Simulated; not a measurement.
# ZrS2: response to strain

Consider ZrS$_{2}$ in the CdI2 type structure (space group P-3m1, No. 164; a = 3.6743 Å, c = 5.8603 Å; layered, stacked along the Cartesian z axis). Axes: x lies along a and z along c of the hexagonal cell.

Strains are applied to the cell and any free atomic positions relax; under biaxial strain the out-of-plane vector relaxes too.

The values are results of r2SCAN+rVV10/PAW, no spin-orbit coupling, not measurements.

Candidates:
(a) uniaxial strain ε_zz = +5.84 %
(b) biaxial strain +4.46 %, plane normal [001], relaxed out of plane
(c) uniaxial strain ε_xx = +1.92 %

Before the change:

* **Band gap**: 1.17 eV

Order them by band gap, highest first.

(a) uniaxial strain ε_zz = +5.84 % (1.38 eV), (b) biaxial strain +4.46 %, plane normal [001], relaxed out of plane (1.35 eV), (c) uniaxial strain ε_xx = +1.92 % (1.21 eV)

Whether these cells are dynamically stable was not tested.
